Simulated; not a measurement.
The reference is Al in the fcc (Cu type) structure (space group Fm-3m, No. 225).

```cif
data_Al4
_chemical_formula_sum 'Al4'
_space_group_name_H-M_alt 'Fm-3m'
_space_group_IT_number 225
_space_group_name_Hall '-F 4 2 3'
_cell_length_a 4.03999
_cell_length_b 4.03999
_cell_length_c 4.03999
_cell_angle_alpha 90.000
_cell_angle_beta 90.000
_cell_angle_gamma 90.000
loop_
_atom_site_label
_atom_site_type_symbol
_atom_site_symmetry_multiplicity
_atom_site_Wyckoff_symbol
_atom_site_fract_x
_atom_site_fract_y
_atom_site_fract_z
_atom_site_occupancy
Al1 Al 4 a 0.00000 0.00000 0.00000 1
```
(The calculation used a cell of 1 atom; values per cell refer to that cell.)

The other end (x = 1) is Cu in the fcc (Cu type) structure (space group Fm-3m, No. 225): 11.95 Å³/atom, gap zero.

All numbers come from PBE, PAW, 420 eV (no SOC), earlier PAW set.

Base values:

The volume per atom is 16.48 Å³.

The change: Cu replaces 50.0 % of the Al, ordered in a cell of 4 atoms (starting symmetry Pmmn) and fully relaxed.

Tabulated Pauling electronegativity and covalent radius: Al 1.61, 1.21 Å; Cu 1.90, 1.32 Å.

Starting cell:

```yaml
crystal:
  lattice:
    - [0.00000, -1.92270, -1.92270]
    - [-3.84539, 0.00000, 0.00000]
    - [0.00000, 3.84539, -3.84539]
  atoms:
    - { symbol: Al, position: [0.00000, 0.00000, 0.00000] }
    - { symbol: Cu, position: [0.50000, 0.50000, 0.75000] }
    - { symbol: Cu, position: [0.00000, 0.00000, 0.50000] }
    - { symbol: Al, position: [0.50000, 0.50000, 0.25000] }
```

Problem. How does this affect the mixing energy and volume per atom?

Solution. The mixing energy comes out as -0.15 eV/atom (to 0.01 eV only: unlike meshes or grids); the volume per atom falls by 2.79 Å³ to 13.69 Å³.

These are small ordered cells, not random alloys; other orderings at the same x differ. Whether these cells are dynamically stable was not tested. All final runs are without spin polarisation.
